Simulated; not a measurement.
## Hypothetical cubic perovskite CaTiSe3: response to strain

The parent structure is CaTiSe$_{3}$ in the cubic perovskite structure (space group Pm-3m, No. 221; a = 4.920 Å; a hypothetical phase, not in the database extracts checked). Axes: x, y, z lie along the cube axes.

Strains are applied to the cell and any free atomic positions relax; under biaxial strain the out-of-plane vector relaxes too.

Levels (PAW): PBEsol (420 eV, no spin-orbit coupling); r2SCAN (500 eV, no spin-orbit coupling).

Pressures by level, all at the geometries relaxed with PBEsol:

```csv
case,PBEsol,r2SCAN
base,0.0 GPa,2.4 GPa
"biaxial strain +0.62 %, plane normal [001], relaxed out of plane",-0.4 GPa,___
"biaxial strain −2.25 %, plane normal [111], relaxed out of plane",1.2 GPa,___
uniaxial strain ε_xx = −2.31 %,1.7 GPa,___
tensor shear ε_xz = +1.48 %,0.0 GPa,2.4 GPa
```

Q: Some entries are withheld; estimate them.

A: 
- biaxial strain +0.62 %, plane normal [001], relaxed out of plane, r2SCAN: 1.9 GPa
- biaxial strain −2.25 %, plane normal [111], relaxed out of plane, r2SCAN: 3.7 GPa
- uniaxial strain ε_xx = −2.31 %, r2SCAN: 4.3 GPa

Single points use the geometry relaxed with PBEsol. Their cutoffs differ, which shifts pressures a little. Without a gap, meshes like the base's 10×10×10 leave anisotropic stresses uncertain by several tenths of a GPa, and small strain energies with them. No phonon test of stability was made. All final runs are without spin polarisation. Many cubic perovskites are stable only at high temperature; tilts and polar distortions were not tested. CaTiSe3 has a high density of states at the Fermi level and may be magnetic at this level.
